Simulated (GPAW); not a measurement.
GPAW 25.7.0, DFT, PBE, real-space grid, PAW datasets of gpaw-data 1.0.1: BaO2 (from the phase in space group 139, mp-1105), 3 atoms. Basis and mesh were picked for this test and aren't claimed converged.

| Item | Value |
|---|---|
| cell | 4.39, 4.39, 4.39 Å; 128.1, 128.1, 76.4° |
| task | scf |
| mode.name | fd |
| h | 0.2 Å |
| xc | PBE |
| k mesh | 6×6×6 |
| kpts.gamma | true |
| occupations.name | fermi-dirac |
| occupations.width | 0.02 eV |
| convergence.density (electrons an electron) | 1e-05 |
| maxiter | 150 |
| parallel.kpt | 2 |
| parallel.band | 1 |
| parallel.domain | 1 |
| parallel.sl_auto | false |
| parallel.augment_grids | true |
| eigensolver.name | dav (default) |
| eigensolver.niter | 2 (default) |
| mixer.method | separate (default) |
| convergence.eigenstates (eV² an electron) | 4e-08 (default) |
| convergence.energy (eV an electron) | 0.0005 (default) |
| k-points after symmetry | 30 |
| bands | 13 |
| electrons | 22 |
| coarse grid | 16*16*16 |
| symmetry operations | 16 |

Settings of this run: mixer.beta = 0.05, mixer.nmaxold = 5, mixer.weight = 50, mixer.backend = broyden; 2 ranks.

```
iteration  energy (eV)  log10 change of eigenstates  log10 change of density
---------  -----------  ---------------------------  -----------------------
2           -19.726475                        -0.12                    -0.96
3           -18.873657                        -0.05                    -1.02
4           -18.896389                        -0.20                    -1.27
5           -18.890788                        -0.98                    -1.41
6           -19.252643                        -0.29                    -1.43
7           -18.940650                        -1.41                    -1.41
8           -18.865984                        -0.69                    -1.63
9           -18.840507                        -1.69                    -1.93
10          -18.840697                        -2.08                    -2.11
11          -18.839744                        -3.16                    -2.14
12          -18.838223                        -3.15                    -2.19
13          -18.837709                        -2.91                    -2.37
14          -18.837729                        -3.61                    -2.83
15          -18.837705                        -4.08                    -2.84
…                    …                            …                        …
23          -18.837822                        -6.15                    -3.59
24          -18.837822                        -7.02                    -3.60
25          -18.837819                        -6.72                    -3.60
26          -18.837818                        -6.89                    -3.64
27          -18.837813                        -5.43                    -3.69
28          -18.837813                        -6.44                    -3.98
29          -18.837813                        -6.91                    -4.02
30          -18.837813                        -6.82                    -4.11
…                    …                            …                        …
36          -18.837813                        -8.47                    -4.66
37          -18.837813                        -8.36                    -4.67
38          -18.837813                        -8.12                    -4.61
39          -18.837813                        -8.41                    -4.72
40          -18.837813                        -8.58                    -4.78
41          -18.837813                        -7.91                    -4.85
42          -18.837813                        -8.66                    -5.00
43          -18.837813                        -9.32                    -5.01
```

It converged after 43 SCF iterations.

Question: Which change of one setting makes this cycle converge in far fewer steps?

Answer: One answer among several that fit: mixer.beta = 0.2 (23 SCF iterations), all else kept. The other changes of this size gave: mixer.backend = pulay (default) (28); mixer.backend = fft (34). The change moves the result by: energy under 0.001 meV/atom, forces (largest component) 0.23 meV/Å. Counts are of single runs.
